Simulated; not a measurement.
# Response to strain in InAs

Consider InAs in the zinc blende structure (space group F-43m, No. 216; a = 6.1863 Å). Axes: x, y, z lie along the cube axes.

Strains are applied to the cell and any free atomic positions relax.

All numbers come from PBE (PAW; 420 eV plane waves; spin-orbit coupling left out).

Candidates:
(a) isotropic strain +1.45 %
(b) tensor shear ε_yz = −3.82 %
(c) isotropic strain +5.24 %

Notes on the quantities. energy relative to the base: free energy F.

Problem. Order them by energy relative to the base, lowest first.

Solution. (a) isotropic strain +1.45 % (+8.0 meV/atom), (b) tensor shear ε_yz = −3.82 % (+18 meV/atom), (c) isotropic strain +5.24 % (+91 meV/atom)

The mesh was chosen for an insulator and is coarse for the gapless case. Whether these cells are dynamically stable was not tested. The final runs are not spin-polarised.
